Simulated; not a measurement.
```yaml
crystal:
  lattice:
    - [11.00000, 0.00000, 0.00000]
    - [0.00000, 11.00000, 0.00000]
    - [0.00000, 0.00000, 3.34495]
  atoms:
    - { symbol: Li, position: [0.50000, 0.50000, 0.00000] }
    - { symbol: H, position: [0.50000, 0.50000, 0.50000] }
```

Levels: PBE+D3(BJ) (plane waves to 420 eV, PAW); r2SCAN (plane waves to 500 eV, PAW); HSE06 run with an electronic-structure code. Unmarked values and the geometry are of the first. Mesh 1×1×46. No spin polarisation. Periodic along z alone, with about 11 Å of vacuum beside it. A hypothetical model. It keeps the symmetry and period of its start, so it need not be a minimum against all distortions. Pairing along the axis, which can open a gap, is among the distortions not tried. Li and H alternate at even spacing on a straight line. HSE06 ran on a 1×1×6 mesh and at PBE's edge points. Buckling under compression is shut out by symmetry and the short period.

### Question
Give the properties of this body.

### Answer
- PBE gap: 5.00 eV, indirect, from the zone edge to Γ
- electron mass along the axis (PBE): 1.0 mₑ
- valence and conduction edges under the vacuum level (PBE): 5.74 and 0.74 eV
- r2SCAN gap at this geometry: 5.81 eV
- HSE06 gap at this geometry: 6.04 eV
- axial stiffness dF/dε: 11 nN
